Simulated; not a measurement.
## Point defects in BP

Consider an 8-atom supercell of BP in the zinc blende structure (space group F-43m, No. 216; a = 4.520 Å) at its relaxed geometry.

One neutral defect a cell, atoms relaxed at fixed cell.

Computed with DFT with PBEsol, PAW potentials and a 420 eV plane-wave cutoff, without spin-orbit coupling, earlier PAW set.

```tsv
case	largest displacement of a host atom from its site in the perfect cell	pressure
perfect supercell	–	0.0 GPa
Li interstitial (started 1.96 Å from the nearest host atom), symmetric start	0.09 Å	12.5 GPa
P on a B site (antisite)	0.18 Å	17.1 GPa
P vacancy, symmetric start	0.13 Å	-2.6 GPa
B vacancy, symmetric start	0.00 Å	-4.0 GPa
P interstitial (started 1.96 Å from the nearest host atom)	1.13 Å	30.8 GPa
```

The magnetic state is the one reached from the starting moments; the real material's order can differ, and small cells can't hold many antiferromagnetic ones. In so small a cell the defect repeats every few ångströms: this is an ordered compound, not a dilute defect. The mesh was chosen for an insulator and is coarse for gapless cells, of which there are several among these defects. Defects with a symmetric start kept the site's symmetry and may sit on a saddle; the others started slightly shaken. Starting moments died away, wholly or in part, for Li interstitial (started 1.96 Å from the nearest host atom), P on a B site (antisite), P vacancy and P interstitial (started 1.96 Å from the nearest host atom); another magnetic solution may exist.
